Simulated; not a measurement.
We consider SiSe2 (Ibam, No. 72, 6 atoms in the cell; start mp-1179443), described by r²SCAN0 (PAW).

Numerical settings: plane-wave cutoff 520 eV, 6×6×6 k mesh, Fermi–Dirac smearing 0.01 eV, scalar-relativistic PAW data made under PBE.

Cell (relaxed with PBEsol):

```
CELL_PARAMETERS angstrom
     -3.15246     4.64643     2.92790
      3.15246    -4.64643     2.92790
      3.15246     4.64643    -2.92790
ATOMIC_POSITIONS crystal
  Si 0.75000 0.75000 0.00000
  Si 0.25000 0.25000 0.00000
  Se 0.37164 0.70511 0.07675
  Se 0.62836 0.29489 0.92325
  Se 0.12836 0.20511 0.33347
  Se 0.87164 0.79489 0.66653
```

### Question
What does this level give for the band gap, smallest direct gap on the k points sampled and Γ–Γ gap?

### Answer

* **band gap**: 3.57 eV (on the SCF k mesh) (indirect)
* **smallest direct gap on the k points sampled**: 3.63 eV
* **Γ–Γ gap**: 5.12 eV

Note: cell and atoms aren't relaxed at this level (largest force component 0.35 eV/Å, pressure -1.0 GPa).

Spin–orbit coupling is not included.

Cost on a shared machine: roughly 30 core-minutes.

A start named mp-… is a Materials Project structure, which need not be a measured phase.
